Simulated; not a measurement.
Take PbI2 in the CdI2 type structure (space group P-3m1, No. 164; a = 4.560 Å, c = 7.054 Å) as the base.

Structures relaxed with r2SCAN+rVV10/PAW, without spin-orbit coupling.

Base:

Simulated powder pattern, Cu Kα, λ = 1.54184 Å (kinematic, ideal powder, no thermal factors, no anomalous dispersion; the 14 strongest lines at most, above 2 %, up to 2θ = 90°):

```json
[
 {"2θ (°)": "12.55", "I/Imax (%)": "28", "hkl": "(001)"},
 {"2θ (°)": "25.86", "I/Imax (%)": "100", "hkl": "(011)"},
 {"2θ (°)": "34.08", "I/Imax (%)": "57", "hkl": "(102)"},
 {"2θ (°)": "39.53", "I/Imax (%)": "36", "hkl": "(110)"},
 {"2θ (°)": "41.63", "I/Imax (%)": "9.8", "hkl": "(111)"},
 {"2θ (°)": "44.86", "I/Imax (%)": "17", "hkl": "(103)"},
 {"2θ (°)": "47.84", "I/Imax (%)": "19", "hkl": "(201)"},
 {"2θ (°)": "53.16", "I/Imax (%)": "16", "hkl": "(022)"},
 {"2θ (°)": "56.20", "I/Imax (%)": "10", "hkl": "(113)"},
 {"2θ (°)": "61.31", "I/Imax (%)": "6.8", "hkl": "(023)"},
 {"2θ (°)": "63.73", "I/Imax (%)": "16", "hkl": "(121)"},
 {"2θ (°)": "67.10", "I/Imax (%)": "14", "hkl": "(114)"},
 {"2θ (°)": "68.23", "I/Imax (%)": "16", "hkl": "(212)"},
 {"2θ (°)": "75.44", "I/Imax (%)": "7.5", "hkl": "(213)"}
]
```

After one change:

Simulated powder pattern, Cu Kα, λ = 1.54184 Å (kinematic, ideal powder, no thermal factors, no anomalous dispersion; the 14 strongest lines at most, above 2 %, up to 2θ = 90°):

| 2θ (°) | I/Imax (%) |
|---|---|
| 13.24 | 15 |
| 28.50 | 100 |
| 36.95 | 55 |
| 40.46 | 10 |
| 44.25 | 31 |
| 48.22 | 6.9 |
| 53.48 | 17 |
| 58.98 | 14 |
| 61.30 | 7.7 |
| 61.51 | 18 |
| 71.86 | 15 |
| 73.08 | 6.1 |
| 76.05 | 6.8 |
| 76.61 | 13 |

Q: What was done to the base?
A. pressure 4.5 GPa
B. pressure 30 GPa
C. pressure 9 GPa
D. pressure 2.1 GPa

A: C, pressure 9 GPa. Its volume per atom is 32.35 Å³ against 42.34 Å³, and its space group is P-3m1 (No. 164).

The mesh was chosen for an insulator and is coarse for the gapless case. From pressure 30 GPa on, the axis ratios lie over 15 % from the base's, so the cell there is far from its starting form. Load acts through the strain it causes; cell and atoms are relaxed under it. No phonon test of stability was made. Competing high-pressure phases were not computed. All final runs are without spin polarisation.
